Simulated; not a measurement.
The parent structure is MoN (space group P6_3mc, No. 186; a = 5.6853 Å, c = 5.6167 Å). Axes: x lies along a and z along c of the hexagonal cell.

The values are results of PBEsol, scalar-relativistic without spin-orbit coupling, not measurements.

For the base:

```
Item                             Value
-----------------------------  -------
Pressure                       0.0 GPa
Shortest interatomic distance  2.118 Å
Band gap                          zero
```

Now apply this change: the cell is compressed by 2.61 % along x with no lateral relaxation, atoms relaxed at fixed cell.

Question: How does this affect the energy relative to the base, pressure, shortest interatomic distance, largest internal atomic displacement and band gap?

Answer: The energy goes up by 13 meV/atom; the pressure (mean of the normal stresses, compression positive) goes from zero to 9.7 GPa; the shortest interatomic distance falls by 0.009 Å to 2.109 Å; the largest internal atomic displacement is 0.043 Å; the band gap remains zero.

Without a gap, meshes like the base's 8×8×7 leave anisotropic stresses uncertain by several tenths of a GPa, and small strain energies with them. The cells carry an imposed strain or load. No phonon test of stability was made. The final runs are not spin-polarised.
